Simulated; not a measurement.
We consider SiO₂ (Fd-3m, No. 227, 6 atoms in the cell; start mp-8352; a measured phase of this formula has another space group), described by LDA (PAW).

Run with plane-wave cutoff 520 eV, 8×8×8 k mesh, Fermi–Dirac smearing 0.01 eV, scalar-relativistic PAW data made under PBE.

Cell (relaxed at this level):

```xyz
6
Lattice="0.0000 3.6899 3.6899 3.6899 0.0000 3.6899 3.6899 3.6899 0.0000" Properties=species:S:1:pos:R:3 pbc="T T T"
Si     1.8450     1.8450     1.8450
Si     0.0000     0.0000     0.0000
O      2.7675     2.7675     0.9225
O      2.7675     0.9225     2.7675
O      0.9225     0.9225     0.9225
O      0.9225     2.7675     2.7675
```

Task: Predict the band gap and bulk modulus B0.

Result: 
- band gap: 5.33 eV (on the SCF k mesh)
- bulk modulus B0: 157 GPa

Note: the relaxation could not lower the start's symmetry, so the cell can be a saddle point above a distorted one; the bulk modulus is −V dP/dV from two relaxed cells at ±2 % in volume.

A start named mp-… is a Materials Project structure, which need not be a measured phase.
